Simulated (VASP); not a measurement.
## LiCl: energy against strain

LiCl (rock salt, Fm-3m, 16.211 Å³/atom and stress up to 0.02 GPa in the relaxed cell, cube axes along x, y and z) under a strain ε along a cube axis (axis z), the other axes held. PBEsol in VASP (plane waves, PAW), 600 eV, 10×10×10 Γ-centred mesh, Gaussian smearing 0.05 eV; ions are relaxed, or left where forces stay under 0.02 eV/Å, within the symmetry of each cell.

Here s stands for strain and y for E less E0.

| strain (%) | E less E0 (meV/atom) |
|---|---|
| -1.50 | 0.91 |
| -1.00 | 0.43 |
| -0.50 | 0.13 |
| 0.00 | 0.00 |
| 0.50 | 0.04 |
| 1.00 | 0.23 |
| 1.50 | 0.57 |
| 3.00 | ? |

**Question.** Using a parabola, estimate the missing y at s = 3.00 from the other rows, showing the fit.

**Answer.** Least squares gives y = 0.002 - 0.1079·s + 0.3281·s². Residuals (row less fit): 0.008, -0.008, -0.008, -0.002, 0.010, 0.008, -0.008; standard error 0.010 (degrees of freedom: 4). Twice the quadratic coefficient over the volume, 2 × 0.3281 meV × 10⁴ × 0.1602 / 16.211 Å³, is the elastic constant C11 = 64.9 ± 0.9 GPa (± standard error of the fit, which holds the terms cut off). The linear term is larger than the stress left in the relaxed cell allows, so it isn't a measure of that stress: at a fixed cutoff the plane-wave basis changes with the cell, which tilts the curve slightly towards larger cells, and the cubic term left out adds to the slope. At the withheld row, y = 0.002 - 0.1079 × 3.0 + 0.3281 × 3.0² = 2.631 meV/atom. The calculation gives 2.33 meV/atom, 0.301 meV/atom below the prediction (12.9 % of the range of y in the table). The row lies outside the fitted rows, so this is an extrapolation. From the scatter of the fitted rows alone, a prediction at this place has a standard error of 0.039 meV/atom, so the miss is 7.7 times that.

A polynomial of degree 3 through the 12 other runs of the series gives 2.31 there, so most of the miss is curvature that the fit leaves out. Rows are the converged runs of the series near zero and its far end, less any whose ions stayed unrelaxed beside relaxed ones; series whose fitted rows scatter by over a few per cent of the range, as at a crossing or softening among them, aren't shown in this form. Most that stay on the fit to the last digits aren't either.
